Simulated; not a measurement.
Start from an 8-atom supercell of AlAs in the zinc blende structure (space group F-43m, No. 216; a = 5.6780 Å) at its relaxed geometry.

Method: r2SCAN (plane waves to 500 eV, PAW, without spin-orbit coupling).

Base values:

The mean distance from the defect site to its nearest host atoms is 246 pm and the pressure is 0.0 GPa.

The change: one As atom is replaced by N, atoms relaxed at fixed cell, starting from a slightly rattled geometry.

Tabulated Pauling electronegativity and covalent radius: As 2.18, 1.19 Å; N 3.04, 0.71 Å.

Q: Estimate the effect on the mean distance from the defect site to its nearest host atoms, largest displacement of a host atom from its site in the perfect cell and pressure.

A: The mean distance from the defect site to its nearest host atoms drops by 30 pm to 216 pm; the largest displacement of a host atom from its site in the perfect cell is 0.30 Å; the pressure goes from zero to -12.0 GPa.

Other magnetic orders, which the real material may have, were not ruled out. The cell is small, so the values are those of an ordered compound at a high defect concentration; dilute-limit values will differ. The mesh was chosen for an insulator and is coarse for the gapless case. Starting moments died away, wholly or in part, for N on a As site; another magnetic solution may exist. The defect cell is spin-polarised and ends with 0.0 μB.

The program is a code for electronic structure.
